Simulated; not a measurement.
Consider this model of amorphous Fe36Si6B8. The frame is taken from the quench, at a set temperature of 300 K (mean kinetic temperature of the stretch 327 K), run with the CHGNet potential and a short-range wall. The volume is set by the preparation, not predicted. It is a model cell: composition and starting density were chosen by hand, and all elements were melted together. The stretch lasted under a few ps.

```yaml
crystal:
  lattice:
    - [8.25714, 0.00000, 0.00000]
    - [0.00000, 8.25714, 0.00000]
    - [0.00000, 0.00000, 8.25714]
  atoms:
    - { symbol: Fe, position: [0.02888, 0.74035, 0.97069] }
    - { symbol: Fe, position: [0.37250, 0.92761, 0.38922] }
    - { symbol: Fe, position: [0.62761, 0.73654, 0.89566] }
    - { symbol: Fe, position: [0.75370, 0.61905, 0.15566] }
    - { symbol: Fe, position: [0.72274, 0.52061, 0.64830] }
    - { symbol: Fe, position: [0.52086, 0.64838, 0.33883] }
    - { symbol: Fe, position: [0.22917, 0.20735, 0.04035] }
    - { symbol: Fe, position: [0.24866, 0.81658, 0.73252] }
    - { symbol: Fe, position: [0.53396, 0.78053, 0.60977] }
    - { symbol: Fe, position: [0.44816, 0.01977, 0.90273] }
    - { symbol: Fe, position: [0.09606, 0.38290, 0.43785] }
    - { symbol: Fe, position: [0.16199, 0.93046, 0.15540] }
    - { symbol: Fe, position: [0.75453, 0.27386, 0.10780] }
    - { symbol: Fe, position: [0.50870, 0.43232, 0.00873] }
    - { symbol: Fe, position: [0.01248, 0.56982, 0.64572] }
    - { symbol: Fe, position: [0.01059, 0.27054, 0.83991] }
    - { symbol: Fe, position: [0.80014, 0.02186, 0.93834] }
    - { symbol: Fe, position: [0.04592, 0.65630, 0.29061] }
    - { symbol: Fe, position: [0.86623, 0.08541, 0.64256] }
    - { symbol: Fe, position: [0.86985, 0.80576, 0.72719] }
    - { symbol: Fe, position: [0.80886, 0.44011, 0.38019] }
    - { symbol: Fe, position: [0.31189, 0.45813, 0.23711] }
    - { symbol: Fe, position: [0.01807, 0.41788, 0.13590] }
    - { symbol: Fe, position: [0.48977, 0.17225, 0.18934] }
    - { symbol: Fe, position: [0.35681, 0.27791, 0.79626] }
    - { symbol: Fe, position: [0.92739, 0.14462, 0.33170] }
    - { symbol: Fe, position: [0.87201, 0.88559, 0.19620] }
    - { symbol: Fe, position: [0.66906, 0.27537, 0.80394] }
    - { symbol: Fe, position: [0.19526, 0.11873, 0.61482] }
    - { symbol: Fe, position: [0.19445, 0.50192, 0.91557] }
    - { symbol: Fe, position: [0.45923, 0.37544, 0.49600] }
    - { symbol: Fe, position: [0.35282, 0.72815, 0.02396] }
    - { symbol: Fe, position: [0.50888, 0.09346, 0.61646] }
    - { symbol: Fe, position: [0.68237, 0.98294, 0.39852] }
    - { symbol: Fe, position: [0.04940, 0.88898, 0.47320] }
    - { symbol: Fe, position: [0.26168, 0.62720, 0.50010] }
    - { symbol: Si, position: [0.23003, 0.17085, 0.32077] }
    - { symbol: Si, position: [0.57449, 0.89465, 0.13751] }
    - { symbol: Si, position: [0.84472, 0.50364, 0.90543] }
    - { symbol: Si, position: [0.42361, 0.56480, 0.74271] }
    - { symbol: Si, position: [0.80265, 0.71057, 0.46998] }
    - { symbol: Si, position: [0.07826, 0.99327, 0.85888] }
    - { symbol: B, position: [0.57620, 0.40219, 0.25841] }
    - { symbol: B, position: [0.89376, 0.32237, 0.61988] }
    - { symbol: B, position: [0.67285, 0.22964, 0.35136] }
    - { symbol: B, position: [0.98215, 0.14999, 0.07172] }
    - { symbol: B, position: [0.20124, 0.42859, 0.66904] }
    - { symbol: B, position: [0.28330, 0.73077, 0.26727] }
    - { symbol: B, position: [0.71345, 0.26875, 0.54497] }
    - { symbol: B, position: [0.64379, 0.93484, 0.76062] }
```

Level of theory: PBE, scalar-relativistic without spin-orbit coupling (plane waves to 420 eV, PAW). Sampling: one k-point at (1/4, 1/4, 1/4); Fermi-Dirac width 0.1 eV; collinear spin, started from moments on atoms; no Hubbard U, moments started parallel, and no other order was tried (at the end a net moment of 75.0 μB, ferromagnetic: all Fe moments are parallel, with only small opposite moments induced on Si). One k-point is coarse where levels lie close to the Fermi energy, as here: forces can move by some tenths of an eV/Å on a denser mesh.

Task: What static pressure (without the ions' kinetic part) does the frame have on this sampling and cutoff?

Result: -7.24 GPa

Task: Give the forces on the atoms.

Result: 
```csv
atom,Fx,Fy,Fz
Fe1,-0.74,-0.70,0.03
Fe2,-0.20,-0.20,0.60
Fe3,0.32,-0.88,0.50
Fe4,-0.29,-0.46,-0.26
Fe5,-1.70,-0.19,0.82
Fe6,0.41,0.15,-0.24
Fe7,0.09,0.06,-0.32
Fe8,0.24,-0.25,-0.46
Fe9,0.49,0.53,-0.43
Fe10,-0.09,-0.40,0.35
Fe11,0.28,-0.46,0.47
Fe12,0.31,0.47,-0.01
Fe13,0.48,0.18,-0.46
Fe14,0.01,0.38,-0.21
Fe15,-0.53,0.13,0.27
Fe16,0.06,0.34,-0.13
Fe17,-0.51,-0.01,0.43
Fe18,-0.05,-0.18,0.17
Fe19,-0.33,-0.82,0.17
Fe20,-0.42,0.21,0.41
Fe21,-0.12,-0.07,0.18
Fe22,-0.24,0.04,-0.58
Fe23,-0.26,-0.61,-0.24
Fe24,-0.60,-0.49,0.09
Fe25,0.03,0.67,-0.14
Fe26,0.52,0.37,0.22
Fe27,-0.40,0.30,-0.29
Fe28,0.08,-0.57,-0.14
Fe29,-0.07,0.15,-0.35
Fe30,-0.21,0.29,-0.14
Fe31,0.33,-0.24,0.24
Fe32,-0.12,-0.34,0.27
Fe33,0.22,-0.02,-0.64
Fe34,0.05,-0.23,0.17
Fe35,0.24,-0.08,0.23
Fe36,0.62,0.38,-0.09
Si37,0.24,-0.25,0.45
Si38,0.27,-0.19,0.40
Si39,-0.08,0.50,0.20
Si40,0.39,-0.47,0.71
Si41,0.02,1.00,-1.63
Si42,0.14,0.81,0.28
B43,0.09,0.80,-0.33
B44,0.74,1.32,-0.20
B45,-0.48,0.07,-0.86
B46,-0.06,-0.17,0.36
B47,0.88,-1.22,-0.21
B48,0.12,-0.38,0.26
B49,-0.82,-0.39,0.50
B50,0.62,1.14,-0.42
```
(forces in eV/Å)
